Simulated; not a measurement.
```yaml
crystal:
  lattice:
    - [4.07765, 0.00000, 0.00000]
    - [0.00000, 4.07765, 0.00000]
    - [0.00000, 0.00000, 56.61039]
  atoms:
    - { symbol: Mg, position: [0.00000, 0.00000, 0.00214] }
    - { symbol: S, position: [0.50000, 0.00000, 0.02697] }
    - { symbol: Mg, position: [0.50000, 0.50000, 0.05175] }
    - { symbol: S, position: [0.00000, 0.50000, 0.07645] }
    - { symbol: Mg, position: [0.00000, 0.00000, 0.10120] }
    - { symbol: S, position: [0.50000, 0.00000, 0.12590] }
    - { symbol: Mg, position: [0.50000, 0.50000, 0.15065] }
    - { symbol: S, position: [0.00000, 0.50000, 0.17536] }
    - { symbol: Mg, position: [0.00000, 0.00000, 0.20011] }
    - { symbol: S, position: [0.50000, 0.00000, 0.22482] }
    - { symbol: Mg, position: [0.50000, 0.50000, 0.24957] }
    - { symbol: S, position: [0.00000, 0.50000, 0.27429] }
    - { symbol: Mg, position: [0.00000, 0.00000, 0.29901] }
    - { symbol: S, position: [0.50000, 0.00000, 0.32365] }
    - { symbol: Zn, position: [0.50000, 0.50000, 0.34613] }
    - { symbol: Se, position: [0.00000, 0.50000, 0.37125] }
    - { symbol: Zn, position: [0.00000, 0.00000, 0.39634] }
    - { symbol: Se, position: [0.50000, 0.00000, 0.42147] }
    - { symbol: Zn, position: [0.50000, 0.50000, 0.44663] }
    - { symbol: Se, position: [0.00000, 0.50000, 0.47176] }
    - { symbol: Zn, position: [0.00000, 0.00000, 0.49691] }
    - { symbol: Se, position: [0.50000, 0.00000, 0.52204] }
    - { symbol: Zn, position: [0.50000, 0.50000, 0.54719] }
    - { symbol: Se, position: [0.00000, 0.50000, 0.57232] }
    - { symbol: Zn, position: [0.00000, 0.00000, 0.59747] }
    - { symbol: Se, position: [0.50000, 0.00000, 0.62260] }
    - { symbol: Zn, position: [0.50000, 0.50000, 0.64775] }
    - { symbol: Se, position: [0.00000, 0.50000, 0.67287] }
    - { symbol: Zn, position: [0.00000, 0.00000, 0.69802] }
    - { symbol: Se, position: [0.50000, 0.00000, 0.72314] }
    - { symbol: Zn, position: [0.50000, 0.50000, 0.74829] }
    - { symbol: Se, position: [0.00000, 0.50000, 0.77341] }
    - { symbol: Zn, position: [0.00000, 0.00000, 0.79856] }
    - { symbol: Se, position: [0.50000, 0.00000, 0.82368] }
    - { symbol: Zn, position: [0.50000, 0.50000, 0.84882] }
    - { symbol: Se, position: [0.00000, 0.50000, 0.87394] }
    - { symbol: Zn, position: [0.00000, 0.00000, 0.89909] }
    - { symbol: Se, position: [0.50000, 0.00000, 0.92420] }
    - { symbol: Zn, position: [0.50000, 0.50000, 0.94936] }
    - { symbol: Se, position: [0.00000, 0.50000, 0.97446] }
```

Methods: PBE (plane waves to 420 eV, PAW); HSE06 (plane waves to 420 eV, PAW). Geometries and values that name no level are of the first. Scalar-relativistic, without spin–orbit coupling; PBE gaps are too small against experiment. Its k-point mesh 6×6×1, Fermi–Dirac width 0.01 eV. HSE06 ran on meshes of its own (5×5×4); its edges and gaps are taken over the mesh and over extra points off it, mostly where PBE has its edges.

Task: This cell holds two materials in layers. Name them, and give its gap and the valence band offset between them.

Result: A (001) superlattice of 7 double layers of MgS and 13 of ZnSe (both in the zinc blende type), in-plane lattice that of Ge; the cell holds Mg7S7Zn13Se13; its two interfaces are unlike, and offsets are their mean (MgS held in this type, which need not be the stable form). Offsets are the edge of ZnSe less that of MgS.
```
Item                                                                                     Value
-----------------------------------------------------------------------  ---------------------
strain of bulk MgS held on this lattice, in plane and along the normal   +1.20 %, then -1.73 %
strain of bulk ZnSe held on this lattice, in plane and along the normal  +0.59 %, then -0.68 %
PBE gap of the superlattice over the mesh and listed points off it                     1.30 eV
valence offset, ZnSe less MgS (PBE)                                                   +1.25 eV
valence offset, ZnSe less MgS (HSE06 edges on the PBE line-up)                        +1.35 eV
```
